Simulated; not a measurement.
Cell and atoms of amorphous silicon nitride (Si₃₆N₄₈): The frame is taken from the quench, at a set temperature of 300 K (mean kinetic temperature of the stretch 326 K), run with the CHGNet potential and a short-range wall. N atoms were pushed apart under 1.9 Å during the dynamics, to hinder bonds among them. The volume is set by the preparation, not predicted. It is a model cell: composition and starting density were chosen by hand, and all elements were melted together. The stretch lasted under a few ps.

```
CELL_PARAMETERS angstrom
      9.91599     0.00000     0.00000
      0.00000     9.91599     0.00000
      0.00000     0.00000     9.91599
ATOMIC_POSITIONS crystal
  Si 0.51518 0.66577 0.20480
  Si 0.21501 0.98357 0.40534
  Si 0.32450 0.13613 0.84861
  Si 0.07967 0.76252 0.02682
  Si 0.87973 0.94234 0.42067
  Si 0.71129 0.11939 0.58926
  Si 0.24951 0.14636 0.63067
  Si 0.67426 0.43266 0.72285
  Si 0.17306 0.03244 0.06036
  Si 0.66048 0.13653 0.83615
  Si 0.93585 0.22697 0.98959
  Si 0.77076 0.21095 0.31148
  Si 0.56442 0.49623 0.94899
  Si 0.83019 0.70894 0.65744
  Si 0.49602 0.15456 0.36521
  Si 0.35927 0.44285 0.68857
  Si 0.11574 0.62296 0.75492
  Si 0.77256 0.53860 0.25496
  Si 0.65158 0.71789 0.48396
  Si 0.07500 0.34355 0.74925
  Si 0.30193 0.86479 0.81164
  Si 0.84135 0.00143 0.07897
  Si 0.91841 0.50826 0.53202
  Si 0.59939 0.85447 0.73977
  Si 0.23214 0.54770 0.21320
  Si 0.89767 0.49572 0.96745
  Si 0.99221 0.20023 0.49753
  Si 0.31374 0.40121 0.43694
  Si 0.35393 0.71784 0.55997
  Si 0.53560 0.82246 0.01080
  Si 0.78785 0.75809 0.99368
  Si 0.50941 0.39534 0.22686
  Si 0.14179 0.76688 0.33626
  Si 0.99527 0.39825 0.27395
  Si 0.44909 0.20775 0.05111
  Si 0.39930 0.97253 0.23127
  N  0.45863 0.83207 0.16532
  N  0.15440 0.11680 0.49897
  N  0.75182 0.54514 0.59636
  N  0.90937 0.52162 0.36174
  N  0.68922 0.88412 0.03073
  N  0.52822 0.77150 0.59402
  N  0.69834 0.26058 0.69430
  N  0.79815 0.81129 0.51304
  N  0.49417 0.15809 0.89065
  N  0.64318 0.17252 0.43602
  N  0.64825 0.01566 0.71228
  N  0.41477 0.30791 0.33406
  N  0.78290 0.12749 0.96172
  N  0.68265 0.37412 0.26273
  N  0.34298 0.29417 0.59081
  N  0.54926 0.64766 0.03632
  N  0.19476 0.46897 0.75993
  N  0.81906 0.60084 0.09459
  N  0.25834 0.72937 0.71725
  N  0.72205 0.47070 0.88433
  N  0.30923 0.01519 0.71869
  N  0.93263 0.84621 0.04319
  N  0.75017 0.76096 0.80722
  N  0.65131 0.66023 0.32064
  N  0.39701 0.01537 0.40350
  N  0.48735 0.37650 0.05438
  N  0.16946 0.43327 0.31946
  N  0.99566 0.35269 0.59097
  N  0.46964 0.85824 0.85626
  N  0.16542 0.20336 0.76887
  N  0.93665 0.25532 0.34504
  N  0.50504 0.48418 0.77106
  N  0.03176 0.63055 0.90796
  N  0.81076 0.03683 0.26950
  N  0.35815 0.54218 0.53017
  N  0.40455 0.55372 0.25372
  N  0.13094 0.68141 0.18264
  N  0.04279 0.89612 0.38141
  N  0.01078 0.09260 0.04939
  N  0.27300 0.80237 0.43930
  N  0.87754 0.07346 0.54157
  N  0.98666 0.63632 0.63253
  N  0.22271 0.99182 0.22352
  N  0.93718 0.37440 0.11209
  N  0.28571 0.16227 0.01946
  N  0.51082 0.11335 0.18992
  N  0.95671 0.35339 0.87033
  N  0.21258 0.87780 0.97062
```

These are PBE, scalar-relativistic without spin-orbit coupling (plane waves to 420 eV, PAW) values and carry that method's errors. Sampling: the zone centre alone; Fermi-Dirac width 0.02 eV; no spin polarisation.

Q: What static pressure (without the ions' kinetic part) does the frame have on this sampling and cutoff?

A: -0.65 GPa

Q: Give the DFT forces beside those of the CHGNet potential, and the mean absolute difference of the components.

A: 
| atom | Fx | Fy | Fz | Fx CHGNet | Fy CHGNet | Fz CHGNet |
|---|---|---|---|---|---|---|
| Si1 | 0.70 | 4.24 | -0.60 | 0.52 | 2.61 | -0.24 |
| Si2 | -0.03 | 1.23 | -1.07 | -0.25 | 0.23 | -0.59 |
| Si3 | -0.79 | 0.97 | 1.00 | -0.66 | 0.77 | 0.32 |
| Si4 | -0.56 | -0.03 | -2.06 | 0.13 | -0.56 | -0.92 |
| Si5 | -0.12 | 1.59 | -1.30 | 0.11 | 0.74 | -0.77 |
| Si6 | 0.63 | 1.89 | -0.50 | 0.61 | 1.50 | -0.35 |
| Si7 | -0.20 | 2.10 | -0.71 | 0.15 | 1.67 | -0.03 |
| Si8 | -0.20 | -0.67 | 0.03 | -0.13 | -0.50 | -0.16 |
| Si9 | -0.74 | 0.96 | 1.03 | -0.37 | 0.45 | 1.05 |
| Si10 | -0.20 | 2.09 | -0.09 | 0.00 | 1.57 | -0.26 |
| Si11 | -1.32 | 2.40 | -0.04 | -1.47 | 2.26 | 0.06 |
| Si12 | -0.97 | -0.94 | 0.26 | -0.76 | -0.49 | -0.06 |
| Si13 | -0.35 | 0.21 | -1.61 | -0.26 | 0.09 | -1.02 |
| Si14 | 0.26 | -0.14 | 1.78 | 0.18 | -0.26 | 0.85 |
| Si15 | -2.46 | -0.25 | -0.93 | -2.14 | -0.21 | -1.12 |
| Si16 | -1.28 | 0.56 | -1.04 | -1.01 | 0.22 | -1.12 |
| Si17 | 1.14 | 0.09 | -0.22 | 0.47 | 0.11 | -0.13 |
| Si18 | -0.78 | -0.11 | -1.50 | -0.89 | -0.12 | -0.72 |
| Si19 | 0.75 | -0.72 | -0.45 | 1.07 | -0.50 | -0.26 |
| Si20 | 0.13 | 0.55 | 0.82 | -0.10 | 0.44 | 0.13 |
| Si21 | -0.23 | 0.78 | 0.80 | -0.13 | 0.69 | 0.59 |
| Si22 | 0.16 | -1.05 | 0.79 | 0.12 | -0.68 | 0.53 |
| Si23 | 0.17 | -1.91 | 1.50 | 0.28 | -1.33 | 1.58 |
| Si24 | 0.55 | -0.56 | 0.47 | 0.38 | -0.62 | 0.31 |
| Si25 | 1.90 | -0.48 | 0.33 | 1.22 | -0.19 | -0.59 |
| Si26 | -0.73 | -1.26 | 1.20 | -0.41 | -1.03 | 0.52 |
| Si27 | 0.27 | -0.53 | 0.56 | 0.49 | -0.34 | 0.51 |
| Si28 | 0.48 | -1.12 | 1.36 | -0.24 | -0.66 | 0.70 |
| Si29 | 0.49 | -1.99 | 2.18 | 0.27 | -1.39 | 1.26 |
| Si30 | -0.44 | -0.06 | 0.19 | -0.30 | -0.18 | 0.16 |
| Si31 | 2.43 | -2.06 | -0.15 | 1.61 | -1.47 | -0.22 |
| Si32 | 0.72 | 0.48 | -0.12 | 0.50 | 0.93 | -0.26 |
| Si33 | -1.61 | 1.12 | -0.38 | -0.85 | 0.49 | -0.24 |
| Si34 | 0.78 | -1.23 | -1.00 | 1.00 | -0.76 | -0.57 |
| Si35 | 1.06 | -1.45 | 0.46 | 0.73 | -1.02 | 0.25 |
| Si36 | 0.35 | 1.83 | 0.45 | 0.01 | 1.45 | 0.68 |
| N37 | -0.40 | -1.65 | 0.89 | -0.14 | -1.29 | 0.34 |
| N38 | -2.02 | 0.01 | -1.80 | -1.91 | -0.05 | -1.40 |
| N39 | -0.85 | 1.10 | -0.19 | -0.88 | 1.04 | -0.10 |
| N40 | -0.03 | 1.20 | -0.33 | -0.31 | 0.93 | -0.45 |
| N41 | -0.09 | 2.15 | 1.12 | 0.35 | 1.54 | 1.07 |
| N42 | -0.45 | -0.44 | -0.95 | -0.25 | -0.34 | -0.39 |
| N43 | -0.12 | -0.51 | 1.29 | -0.35 | -0.44 | 1.33 |
| N44 | -1.26 | -0.99 | 0.16 | -0.98 | -0.47 | -0.03 |
| N45 | 0.74 | 0.33 | -0.45 | 0.48 | 0.31 | -0.32 |
| N46 | 2.15 | -0.45 | 1.39 | 1.90 | -0.31 | 1.31 |
| N47 | 0.23 | -0.71 | -0.89 | 0.23 | -0.55 | -0.79 |
| N48 | -0.29 | -0.38 | 0.53 | -0.17 | -0.49 | 0.58 |
| N49 | 0.29 | 1.18 | 0.40 | 0.26 | 0.68 | 0.18 |
| N50 | 0.55 | 1.11 | -0.21 | 0.65 | 0.96 | -0.16 |
| N51 | -0.24 | 0.57 | -0.96 | 0.01 | 0.95 | -0.45 |
| N52 | -0.16 | -1.61 | -0.83 | -0.19 | -1.07 | -0.85 |
| N53 | 1.05 | 0.59 | -0.58 | 0.95 | 0.53 | -0.42 |
| N54 | -0.37 | 1.38 | -0.66 | -0.10 | 1.11 | -0.63 |
| N55 | -0.57 | 0.08 | -0.53 | -0.45 | -0.07 | -0.58 |
| N56 | 2.16 | 0.29 | 1.11 | 1.44 | 0.35 | 0.81 |
| N57 | 1.31 | -1.64 | 1.12 | 0.92 | -1.46 | 1.24 |
| N58 | -0.67 | 0.35 | 0.17 | -0.56 | 0.41 | 0.03 |
| N59 | 0.04 | -0.08 | -1.78 | -0.14 | -0.25 | -1.41 |
| N60 | -0.78 | -0.52 | -0.42 | -0.29 | -0.50 | -0.25 |
| N61 | 0.33 | 0.62 | 0.50 | 0.36 | 0.55 | 0.10 |
| N62 | -0.08 | 0.37 | 0.92 | 0.13 | 0.30 | 0.54 |
| N63 | -0.20 | -0.32 | 0.19 | -0.31 | -0.79 | 0.66 |
| N64 | -0.13 | 0.20 | -1.18 | -0.31 | 0.13 | -0.72 |
| N65 | 0.48 | -0.86 | 0.61 | 0.25 | -0.67 | 0.47 |
| N66 | 1.19 | -1.15 | 0.89 | 0.86 | -0.96 | 0.75 |
| N67 | 0.07 | -0.24 | 0.64 | 0.15 | -0.27 | 0.65 |
| N68 | -0.07 | -0.57 | 0.99 | 0.28 | -0.47 | 0.83 |
| N69 | 0.00 | 0.85 | 1.61 | -0.20 | 0.56 | 1.46 |
| N70 | 0.31 | -1.09 | -1.44 | -0.06 | -0.87 | -1.15 |
| N71 | -0.18 | 0.34 | 0.81 | -0.11 | 0.39 | 1.13 |
| N72 | -2.02 | -1.48 | -0.52 | -1.17 | -1.11 | -0.24 |
| N73 | 0.85 | 0.14 | 0.44 | 0.47 | 0.91 | -0.05 |
| N74 | -0.65 | -1.06 | 0.39 | -0.12 | -0.48 | 0.51 |
| N75 | 1.31 | -1.13 | 0.72 | 1.07 | -1.06 | 0.51 |
| N76 | -0.95 | -0.38 | -1.46 | -0.97 | 0.17 | -0.77 |
| N77 | -0.08 | 0.21 | 0.04 | -0.13 | 0.14 | -0.04 |
| N78 | 1.04 | 0.00 | 0.33 | 0.82 | 0.29 | 0.19 |
| N79 | 0.78 | -0.83 | 0.01 | 0.73 | -0.64 | -0.30 |
| N80 | 0.75 | 0.45 | -0.70 | 0.60 | 0.16 | -0.95 |
| N81 | -1.38 | -1.16 | -0.80 | -1.23 | -0.76 | -1.07 |
| N82 | -1.00 | -0.07 | -0.99 | -0.70 | -0.33 | -0.73 |
| N83 | 0.60 | -0.28 | -0.24 | 0.31 | -0.35 | 0.38 |
| N84 | -1.17 | -0.43 | -0.80 | -1.07 | -0.27 | -0.68 |
(forces in eV/Å)
Mean absolute difference 0.280 eV/Å against an r.m.s. DFT component of 0.99 eV/Å.
